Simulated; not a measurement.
A computed series for LaAgSO: pressure series

Take LaAgSO (space group P4/nmm, No. 129; a = 4.031 Å, c = 8.850 Å) as the base.

Cell and atoms are relaxed at each pressure.

Method: PBEsol (plane waves to 420 eV, PAW, no spin-orbit coupling).

Notes on the quantities. enthalpy: H = E + PV relative to the base's energy.

| variant | enthalpy | volume per atom |
|---|---|---|
| base | – | 17.97 Å³ |
| pressure 0.3 GPa | +0.03 eV/atom | 17.91 Å³ |
| pressure 0.7 GPa | +0.08 eV/atom | 17.82 Å³ |
| pressure 1.5 GPa | +0.17 eV/atom | 17.66 Å³ |
| pressure 3 GPa | +0.33 eV/atom | 17.37 Å³ |

Load acts through the strain it causes; cell and atoms are relaxed under it. No phonon test of stability was made.

The program is a quantum-chemistry and plane-wave code.
